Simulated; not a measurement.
```
FeHF2
1.0
    5.25184     0.00000     0.00000
    0.00000     5.57571     0.00000
    0.00000     0.00000     2.63943
Fe H F
2 2 4
Direct
  0.00000   0.50000   0.50000
  0.50000   0.00000   0.00000
  0.00000   0.00000   0.50000
  0.50000   0.50000   0.00000
  0.84111   0.85861   0.50000
  0.65889   0.35861   0.00000
  0.15889   0.14139   0.50000
  0.34111   0.64139   0.00000
```

Spin-polarised, with starting moments of sign Fe+ Fe+ H0 H0 F0 F0 F0 F0.

Method: DFT with PBEsol, PAW potentials and a 420 eV plane-wave cutoff, scalar-relativistic without spin-orbit coupling. Γ-centred 9×9×18 mesh, Fermi–Dirac width 0.05 eV.

Question: Predict the largest site moment, band gap and space group.

Answer: The largest site moment comes out as 2.90 μB, the band gap is zero and the space group comes out as Pnnm (No. 58).

Whether these cells are dynamically stable was not tested. No Hubbard U is applied and the magnetic state is the run's own (FeHF2 ferromagnetic); small cells can't hold the antiferromagnetic order that many such compounds have, so gaps and moments can be off. The cell was made from FeHO2 by this change: O → F; the result is a hypothetical phase, not in the database extracts checked.
